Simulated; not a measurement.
Defect: F vacancy in ZnF2 (P4_2/mnm), charge state +1. The step: one F atom jumps into the vacancy from a nearby F site; the atom moves 2.33 Å along (0.34, 0.34, 0.00) of the unit cell; the moving atom starts with neighbours 2 Zn at 1.99, Zn at 2.22 Å and ends with 2 Zn at 1.99, Zn at 2.22 Å. DFT values are from the program (plane-wave PAW, 420 eV unless said) in a cell of 72 host sites, spin-restricted, static, with no finite-size correction. The charge state is imposed; whether it is stable for some Fermi level was not computed. Forms of the defect that were not tried may lie lower. For the PBE band: the program found a first-order saddle point.

```csv
Level,Forward barrier (eV),Cost of the band or of the saddle's single point
"CHGNet universal potential (has no charge state), its own band",0.48,-
"PBE, the Γ point alone, band relaxed",0.40,around 17 core-minutes (rough)
"PBE, a 2×2×2 k-point mesh shifted by half a step, same geometries",0.41,roughly 3.0 core-minutes
"r2SCAN at 500 eV, the Γ point alone, same geometries",0.30,around 70 core-seconds (rough)
```

The program is a quantum-chemistry and plane-wave code.
